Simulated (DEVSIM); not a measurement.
Structure: Cr/Ta2O5/p-In0.53Ga0.47As capacitor, at 300 K.

Layer 1 from the left is Ta2O5, thickness (nm) 12.0. Layer 2 from the left is In0.53Ga0.47As, thickness (nm) 680, Na (cm⁻³) 7e17.

Metal gate on the left, work function 4.5 eV. Fixed charge at the semiconductor interface 0 cm⁻² (in units of +e); no interface traps.

This is a model device: material constants are rounded textbook-type values typed into the input, and sizes, dopings and lifetimes were drawn at random. Values at 300 K.

Ta2O5: gap (eV) 4.4, affinity (eV) 3.3, permittivity 24. In0.53Ga0.47As: gap (eV) 0.74, affinity (eV) 4.51, permittivity 13.9, Nc (cm⁻³) 2.1e17, Nv (cm⁻³) 7.7e18.

Simulated with DEVSIM: 1D Poisson equation in equilibrium, Boltzmann statistics, complete ionisation; no quantum confinement or tunnelling. Metal contacts follow the ideal Schottky-Mott rule: no Fermi-level pinning, no interface dipoles.

Q: What does the simulation give for the minimum of the low-frequency capacitance, the flat-band voltage?

A: minimum of the low-frequency capacitance 0.298 μF/cm²; flat-band voltage -0.69 V.
